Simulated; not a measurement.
The parent structure is InSe (space group R3m, No. 160; a = 4.020 Å, c = 25.247 Å (hexagonal axes); layered, stacked along the Cartesian z axis).

Level of theory: plane-wave PAW DFT at the r2SCAN+rVV10 level (unnamed code 500 eV), scalar-relativistic without spin-orbit coupling, earlier PAW set.

Before the change:

The band gap is 0.80 eV.

Modification: the layers are restacked (two layers a cell, second turned by 180° and shifted by a/√3 the other way, start P6_3/mmc; a/√3 is a third of the long diagonal of a hexagonal layer's cell, and shifts in brackets are in units of the in-plane vectors) and relaxed. Se atoms of neighbouring layers then sit directly above each other, a hypothetical stacking that isn't that of β-InSe, though the space group is the same.

Starting cell:

```xyz
8
Lattice="-2.0098 -3.4811 0.0000 -2.0098 3.4811 0.0000 0.0000 0.0000 -16.8312" Properties=species:S:1:pos:R:3 pbc="T T T"
Se    -2.0098     1.1604   -16.8312
In    -2.0098     3.4811   -15.5650
In    -2.0098     3.4811   -12.7789
Se    -2.0098     1.1604   -11.5120
Se    -2.0098     1.1604    -8.4156
In    -2.0098    -1.1604    -7.1494
In    -2.0098    -1.1604    -4.3633
Se    -2.0098     1.1604    -3.0964
```

How does this affect the band gap?

The band gap goes up by 0.46 eV, from 0.80 eV to 1.26 eV.

How does this affect the gap character?

The gap character (in this cell's own zone, which can be folded) comes out as direct at Γ to within 0.01 eV: the lowest empty level is at Γ, and the highest filled one lies slightly off Γ towards K, almost level with that at Γ.

Whether these cells are dynamically stable was not tested. Labels are those of the standard path for the cell's own space group.
